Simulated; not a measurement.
What Ca on a Yb site, symmetric start does to Yb

Take a 12-atom supercell of Yb in the fcc (Cu type) structure (space group Fm-3m, No. 225; a = 5.068 Å) at its relaxed geometry as the base.

The change: one Yb atom is replaced by Ca, atoms relaxed at fixed cell.

Computed with PBEsol (PAW, no spin-orbit coupling). Γ-centred 6×4×6 mesh, Fermi–Dirac width 0.05 eV.

| quantity | base | changed | shift |
|---|---|---|---|
| pressure | 0.0 GPa | 0.5 GPa | +0.5 GPa |
| energy gained by relaxation | – | 0.01 eV | – |
| largest displacement of a host atom from its site in the perfect cell | – | 0.03 Å | – |
| mean distance from the defect site to its nearest host atoms | 3.58 Å | 3.60 Å | +0.02 Å |

Cost of the whole job for the changed cell (relaxation, final SCF and bands): around 11 core-minutes (rough).

The magnetic state is the one reached from the starting moments; the real material's order can differ, and small cells can't hold many antiferromagnetic ones. The state of the 4f shell was not checked for lower solutions. In so small a cell the defect repeats every few ångströms: this is an ordered compound, not a dilute defect. The defect started on the symmetric site and kept its symmetry, so it may sit on a saddle. Starting moments died away, wholly or in part, for Ca on a Yb site and the base; another magnetic solution may exist. Spin-polarised in the final run: Ca on a Yb site; the other runs are not. The defect cell is spin-polarised and ends with 0.0 μB.
